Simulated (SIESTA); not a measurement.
# Several settings converged on Ru (P-3m1, 2 atoms in the cell)

```
CELL_PARAMETERS angstrom
      1.35093    -2.33989     0.00000
      1.35093     2.33989     0.00000
      0.00000     0.00000     4.26716
ATOMIC_POSITIONS crystal
  Ru 0.33333 0.66667 0.26172
  Ru 0.66667 0.33333 0.75000
```

Base method: GGA PBE, numerical atomic orbitals DZP, PseudoDojo PBE standard norm-conserving potentials (rewritten from UPF to PSML) (SIESTA).

Base settings: XC.functional = GGA; XC.authors = PBE; potentials = PseudoDojo PBE standard; PAO.BasisSize = DZP; PAO.EnergyShift = 0.005 Ry; MeshCutoff = 300 Ry; kgrid.MonkhorstPack = 6 6 4; OccupationFunction = FD; ElectronicTemperature = 1160.45 K; MaxSCFIterations = 150.

Core times come from one kind of shared machine, to one figure; runs under 30 s give none.

**Shifted k-point meshes**

Only quantities that move along the ladder and can be compared are tabulated.

```csv
kgrid.MonkhorstPack,free energy less the last step's (meV/atom),pressure (GPa),largest difference of a force vector from the last step's (eV/Å),core time / last (rough)
2 2 2 shifted by 0.5 0.5 0.5,147.49,15.36,1.182,–
4 4 2 shifted by 0.5 0.5 0.5,154.38,13.67,0.494,–
6 6 4 shifted by 0.5 0.5 0.5,-13.94,10.34,0.098,–
8 8 5 shifted by 0.5 0.5 0.5,10.70,10.84,0.096,–
10 10 6 shifted by 0.5 0.5 0.5,-3.33,10.63,0.010,0.3
12 12 7 shifted by 0.5 0.5 0.5,0.87,10.70,0.004,0.3
18 18 10 shifted by 0.5 0.5 0.5,0.00,10.67,0.000,1
```

Coarsest kgrid.MonkhorstPack that holds the free energy within 2 meV/atom of the last step, with all finer ones: 12 12 7 shifted by 0.5 0.5 0.5, at about 0.3 of the last step's time; the step before is off by 3.3 meV/atom.

Coarsest kgrid.MonkhorstPack that holds the forces within 0.02 eV/Å of the last step, with all finer ones: 10 10 6 shifted by 0.5 0.5 0.5, at about 0.3 of the last step's time; the step before is off by 0.096 eV/Å.

Coarsest kgrid.MonkhorstPack that holds the pressure within 0.2 GPa of the last step, with all finer ones: 8 8 5 shifted by 0.5 0.5 0.5; the step before is off by 0.33 GPa.

**The k-point mesh at a smearing width of 0.3 eV**

In this ladder: ElectronicTemperature = 3481.36 K.

Only quantities that move along the ladder and can be compared are tabulated.

```tsv
kgrid.MonkhorstPack	free energy less the last step's (meV/atom)	pressure (GPa)	largest difference of a force vector from the last step's (eV/Å)	core time / last (rough)
5 5 3	-10.00	12.43	0.033	–
7 7 4	0.11	13.43	0.023	0.1
10 10 6	0.92	13.29	0.007	0.2
15 15 9	-0.10	13.19	0.001	0.3
18 18 10	-0.02	13.20	0.000	0.5
27 27 15	0.00	13.20	0.000	1
```

Coarsest kgrid.MonkhorstPack that holds the free energy within 1 meV/atom of the last step, with all finer ones: 7 7 4, at about 0.1 of the last step's time; the step before is off by 10 meV/atom.

Coarsest kgrid.MonkhorstPack that holds the pressure within 0.1 GPa of the last step, with all finer ones: 10 10 6, at about 0.2 of the last step's time; the step before is off by 0.23 GPa.

Coarsest kgrid.MonkhorstPack that holds the forces within 0.02 eV/Å of the last step, with all finer ones: 10 10 6, at about 0.2 of the last step's time; the step before is off by 0.023 eV/Å.

**The SCF threshold**

In this ladder: SCF.DM.Tolerance = default; SCF.DM.Converge = false; SCF.H.Converge = false; SCF.FreeE.Converge = true.

The mesh stays at the base's, so the ladder's end is converged at best in this setting alone.

Only quantities that move along the ladder and can be compared are tabulated.

| SCF.FreeE.Tolerance | pressure (GPa) |
|---|---|
| 1.0E-01 eV | 11.14 |
| 1.0E-03 eV | 11.14 |
| 1.0E-05 eV | 11.55 |
| 1.0E-07 eV | 11.56 |
| 1.0E-10 eV | 11.56 |

Coarsest SCF.FreeE.Tolerance that holds the pressure within 0.2 GPa of the last step, with all finer ones: 1.0E-05 eV; the step before is off by 0.41 GPa.

Two neighbours can agree and both be off: 1.0E-01 eV and 1.0E-03 eV differ by 0.00 GPa in the pressure, yet lie about 0.41 GPa from the last step.

On the base run: the starting cell has typed, rounded lattice constants, without a prior relaxation at this level. Its lattice was rescaled by up to half a per cent. One atom was moved a little off its site on purpose. Spin polarisation is off. Values carry the incompleteness of an atom-centred basis. In the base run, with a pressure of about 12 GPa the cell is away from its equilibrium volume at this level. Without a gap this mesh is coarse (it stands for a supercell whose shortest vector is 16 Å).

Left out of this page: 1 run of the series failed or unconverged.
